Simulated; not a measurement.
Base system: Ti in the hcp (Mg type) structure (space group P6_3/mmc, No. 194).

```yaml
crystal:
  lattice:
    - [2.93591, 0.00000, 0.00000]
    - [-1.46796, 2.54258, 0.00000]
    - [0.00000, 0.00000, 4.63642]
  atoms:
    - { symbol: Ti, position: [0.33333, 0.66667, 0.75000] }
    - { symbol: Ti, position: [0.66667, 0.33333, 0.25000] }
```

Cartesian axes are those of the cell as printed.

All numbers come from r2SCAN/PAW, no spin-orbit coupling.

Before the change:

```
Quantity                        Result
-----------------------------  -------
Shortest interatomic distance  2.872 Å
Band gap                          zero
Pressure                       0.0 GPa
```

One thing is altered: compressive biaxial strain of 4.16 % in the plane normal to [001], as in epitaxy on a mismatched substrate; the out-of-plane cell vector and the atoms relax.

How does this affect the shortest interatomic distance?

The shortest interatomic distance drops by 0.058 Å (2.872 Å → 2.814 Å).

Estimate the effect on the band gap.

The band gap is still zero.

What happens to the pressure?

The pressure (mean of the normal stresses, compression positive) goes from zero to 6.6 GPa.

Without a gap, meshes like the base's 18×18×10 leave anisotropic stresses uncertain by several tenths of a GPa, and small strain energies with them. Whether these cells are dynamically stable was not tested. The final runs are not spin-polarised.
